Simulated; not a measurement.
Take TaC in the rock salt structure (space group Fm-3m, No. 225; a = 4.4623 Å) as the base. Axes: x, y, z lie along the cube axes.

Level of theory: r2SCAN (plane waves to 500 eV, PAW, spin-orbit coupling left out).

Base values:

Pressure: 0.0 GPa

Modification: biaxial strain +0.29 %, plane normal [001], relaxed out of plane (Cartesian); in-plane vectors clamped, the third vector and the atoms free.

**Question.** Predict the new energy relative to the base and pressure.

**Answer.** The energy goes up by 0.5 meV/atom; the pressure (mean of the normal stresses, compression positive) goes from zero to -1.5 GPa.

Without a gap, meshes like the base's 18×18×18 leave anisotropic stresses uncertain by several tenths of a GPa, and small strain energies with them. Whether these cells are dynamically stable was not tested. The final runs are not spin-polarised. An odd electron count without spin: TaC.

The program is an electronic-structure code.
